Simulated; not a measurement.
Structures of equal composition on the (000-1) surface of wurtzite GaN (N plane on top): 2x2 O adatom at H3; 2x2 O adatom at T4. The slabs share one bottom face, and each structure is named by its start. These are constructed structures in small cells; real faces may alloy, dewet or reconstruct in larger ones, and not all known structures of the face are among them. Slabs of about 14 Å with all that they carry, Fermi-Dirac smearing of 0.025 eV. Bottom of the slabs: H caps. Relaxed from the named starts with such symmetry as they have, on meshes of like density; energies extrapolated to zero smearing; no spin-orbit coupling, no U. Spin-polarised runs, if any, are marked in brackets, and their order is one that fits the cell; the others ran without spin. Where a second, spin-polarised start was run, the lower counts.

Host crystal: wurtzite GaN, with a band gap (PBE, scalar-relativistic without spin-orbit coupling).

These are PBE (plane waves to 420 eV, PAW) values and carry that method's errors.

### Question
Order them by energy per 1x1 cell (lowest first) at the level PBE.

### Answer
2x2 O adatom at H3 (0.000 eV (1 N–O bonds formed) [spin, 3.0 μB a cell], no gap over 0.04 eV on the mesh), 2x2 O adatom at T4 (0.433 eV (2 N–O bonds formed) [spin, 1.0 μB a cell], a narrow gap of 0.08 eV by band count)
